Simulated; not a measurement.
Take BAs in the zinc blende structure (space group F-43m, No. 216; a = 4.8094 Å) as the base.

Calculations: PBE/PAW, scalar-relativistic without spin-orbit coupling, earlier PAW set.

One change was made to it. Results:

The band gap shrinks by 0.39 eV (1.21 eV → 0.82 eV); the shortest interatomic distance grows by 0.5485 Å (2.083 Å → 2.631 Å); the width of the top valence band shrinks by 2.224 eV to 2.84 eV.

Question: What was done to the base?
(A) B → Ga
(B) As → N
(C) As → Br

Answer: C, As → Br. For comparison, the band gap in the other runs: As → N gives 4.46 eV; B → Ga gives 0.16 eV.

Whether these cells are dynamically stable was not tested. As relaxed here, BBr is a hypothetical phase, not in the database extracts checked. A zero or small gap of GaAs can be the functional's error rather than a property of the material.
